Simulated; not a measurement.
A junction of MgTe and CdTe (zinc blende or diamond type) with the (001) plane, the lattice of CdTe, an extra in-plane strain of -3 %, plain interfaces has a valence offset of +0.70 eV and a conduction offset of -1.09 eV (CdTe less MgTe; cell of 6/6 layers).

Plane-wave PAW runs of the program at 420 eV without spin–orbit coupling: superlattices relaxed at PBE give the line-up of the potential, and HSE06 the edges of the strained bulks, on coarser meshes and at the points of PBE's edges. Conduction edges are the lowest valleys, and lattices are PBE's, which mostly lie over measured ones. Materials are held in the type named, stable or not, and perovskites are cubic and untilted by symmetry.

The pair is picked from cases where an offset moves by 0.05 eV or more; larger jumps than 0.2 eV per 1 % of strain, or 0.6 eV, are left out as doubtful line-ups.

Problem. How do they change on going to an extra in-plane strain of +1 %, all else kept?

Solution. The valence offset moves by -0.16 eV to +0.54 eV, and the conduction offset stays within 0.05 eV, at -1.08 eV.
